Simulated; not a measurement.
**Ga(P,As,Sb): Ga8As4P3Sb**

A 16-atom cell of Ga(P,As,Sb) started in the zinc blende structure, site fractions P 0.375, As 0.500, Sb 0.125, short-range order -0.26 among the nearest mixed sites (0 is random, a negative value favours unlike neighbours), space group I-4m2 at the end, an ordered arrangement that its symmetry holds.

The mixing enthalpy is taken against the end members in the zinc blende type, relaxed in the same cell and mesh.

Methods: PBE (plane waves to 420 eV, PAW); HSE06 (plane waves to 420 eV, PAW). Geometries and values that name no level are of the first. Scalar-relativistic, without spin–orbit coupling; with elements this heavy it can move edges by tenths of an eV. Its k-point mesh 4×4×4, Fermi–Dirac width 0.01 eV. HSE06 ran on meshes of its own (3×3×3); its edges and gaps are taken over the mesh and over extra points off it, mostly where PBE has its edges.

| Property | Value |
|---|---|
| volume per atom | 23.32 Å³ |
| As–Ga bonds | 2.485 Å on average, from 2.462 to 2.507 (16) |
| Ga–P bonds | 2.427 Å on average, from 2.394 to 2.450 (12) |
| Ga–Sb bonds | 2.583 Å on average, from 2.583 to 2.583 (4) |
| mixing enthalpy per site of the mixed sublattice | 67 meV |
| departure of the mean lattice parameter from Vegard's line | under 0.15 %, inside the noise of the relaxations |
| PBE gap over the mesh and listed points off it | 0.15 eV |
| HSE06 gap (3×3×3 mesh) | 0.93 eV |

```
CELL_PARAMETERS angstrom
      0.00000     5.71403     5.71400
      5.71400     0.00000     5.71400
      5.71400     5.71403     0.00000
ATOMIC_POSITIONS crystal
  Ga 0.00467 0.99650 0.00467
  Ga 0.99650 0.00467 0.49417
  Ga 0.00467 0.49417 0.00467
  Ga 0.01639 0.49812 0.48737
  Ga 0.49417 0.00467 0.99650
  Ga 0.49812 0.01639 0.49812
  Ga 0.48737 0.49812 0.01639
  Ga 0.49812 0.48737 0.49812
  P  0.12500 0.12500 0.12500
  As 0.12532 0.12532 0.62468
  P  0.12481 0.62519 0.12481
  As 0.12532 0.62468 0.62468
  As 0.62468 0.12532 0.12532
  P  0.62519 0.12481 0.62519
  As 0.62468 0.62468 0.12532
  Sb 0.62500 0.62500 0.62500
```
